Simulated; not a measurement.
P on the Ca site + O vacancy in rock-salt CaO (start: the Ca site; O 2.42 Å away; 64-site cell, 2×2×2 shifted sampling). The numbers are results of PBE, PAW (plane waves to 420 eV), not measurements. Total energies of the localised charge states, counted from that of charge +2, and their image corrections (point charge with alignment); the host's valence-band maximum lies at 7.525 eV on the cells' energy zero and its gap is 3.66 eV.

```tsv
charge	moment (μB)	E − E(first) (eV)	correction (eV)
+2	1.0	0.000	0.235
+1	not spin-polarised	9.395	-0.035
0	1.0	19.862	0.000
−1	not spin-polarised	29.685	0.296
```

Task: Derive the transition levels above the valence-band maximum and say which of them are thermodynamic.

Result: A level is the Fermi energy at which two charges have equal formation energy: ε(q/q′) = [E(q′) + corr(q′) − E(q) − corr(q)] / (q − q′) − E_VBM.
ε(+2/+1) = [(9.395 + -0.035) − (0.000 + 0.235)] / 1 − 7.525 = 1.60 eV
ε(+1/0) = [(19.862 + 0.000) − (9.395 + -0.035)] / 1 − 7.525 = 2.98 eV
ε(0/−1) = [(29.685 + 0.296) − (19.862 + 0.000)] / 1 − 7.525 = 2.59 eV
Charge 0 lies above the lower envelope where its neighbours cross, so the level that counts is ε(+1/−1) = [(29.685 + 0.296) − (9.395 + -0.035)] / 2 − 7.525 = 2.79 eV.
Thermodynamic levels at least 0.1 eV inside the gap: (+2/+1) at 1.60 eV; (+1/−1) at 2.79 eV. They hold to tenths of an eV in this cell. Charges with a result: +2, +1, 0, −1. Others weren't obtained, and one of them could lie lower, also by skipping a charge. Each charge was relaxed from one start only: charge 0 from the Ca site, the others from another charge's relaxed geometry. Charge 0 wasn't tried from the geometries of the other charges and could lie lower there, which could make it stable. Each charge was also run with one starting moment only (0 or 1 μB); a higher-spin state, such as a triplet at +1 or −1 or a quartet at 0, could lie lower and change which levels count. Flagged in the runs: a doubtful potential alignment, a strain field that reaches the edge of the cell.
